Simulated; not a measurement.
**Pulling apart anatase TiO2 on a (001) plane**

A periodic column of 18 atoms of anatase TiO2 on a (001) plane, 14.6 Å high with a cross-section of 14.43 Å², is opened rigidly by δ between two planes (O and O) that lie 1.58 Å apart in the crystal; no atom relaxes. E is the energy per area over the closed crystal. It reaches 2.17 J/m² at δ = 3.5 Å and 2.184 J/m² at 7 Å, which is taken as W, the work of separation into unrelaxed faces. Rose's binding relation, made for metals, has E = W·[1 - (1 + t)·exp(-t)] with t = δ/λ, so each row gives a t, and t should be a line through zero in δ. At large t a small error in W moves t much: 1 % in W is about 0.05 at t = 3. All values below come from PBE (plane waves to 420 eV, PAW). All rows share a 7×7×2 k mesh and Fermi-Dirac smearing of 0.05 eV (energies taken to zero smearing), without spin polarisation or spin-orbit coupling.

```
δ (Å)     t  E (J/m²)
-----  ----  --------
0.30   0.82     0.430
0.45   1.21     0.747
0.60   1.60     1.039
0.80   2.10     1.356
1.00   2.59     1.594
1.70      ?         ?
```

The 5 complete rows are fitted with a straight line, t against δ. With u = δ - 0.63, the rows have u = -0.33000, -0.18000, -0.03000, 0.17000, 0.37000. Means: u 0, t 1.664. About the means, the sum of products is 0.77890 and the sum of squares of u is 0.30800; the slope is their ratio. Least squares gives t = 1.664 + 2.529·u. Residuals (row less fit): -0.009, 0.001, 0.012, 0.006, -0.010; standard error 0.011 (degrees of freedom: 3). The slope gives λ = 0.40 Å, and the line's value at δ = 0 is 0.07, where the relation has zero. The relation's largest opening stress is W/(e·λ) = 2.184/(2.718 × 0.40) × 10 = 20 GPa; the steepest step between computed openings has 21 GPa.

Problem. Predict the withheld t at δ = 1.70 from the fit, and compare with the calculation.

Solution. u = 1.07000, so t = 1.664 + 2.529 × 1.07000 = 4.370. The calculation gives 4.15, 0.220 below the prediction (6.6 % of the range of t in the table). The row lies outside the fitted rows, so this is an extrapolation.

 Openings of 0.15, 1.3, 2.2 and 2.8 Å were run too and aren't shown. Only series are tabulated where E rises all the way to W of 0.6 J/m² or more and the shown t lie near a line through zero, so the table doesn't show how often the relation holds.

In energy, the predicted t means E = 2.184 × [1 - (1 + 4.37)·exp(-4.37)] = 2.04 J/m², against 2.01 J/m² from the run.

Each row is one calculation, so residuals can be the form's limits or numerical noise.
